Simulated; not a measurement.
C (diamond structure), cut as [110] wire, round, centred on atom, 0.42 nm across, its surface passivated with hydrogen (6 C and 6 H atoms per period); geometry relaxed with PBE. The relaxation kept the symmetry of its start, so a lower minimum of less symmetry isn't excluded. The period along the axis is held at the bulk value. With PBE the gap on the k-mesh of the run is 4.71 eV. k-points: Γ-centred 1×1×10 mesh; occupations: Fermi-Dirac, 0.020 eV; spin polarisation not allowed. No spin-orbit coupling.

Problem. What gap does HSE06 run with an electronic-structure code give on the same geometry and mesh?

Solution. 5.65 eV, wider by 0.94 eV. The lowest empty level lies near the vacuum level and may be a loosely bound state.
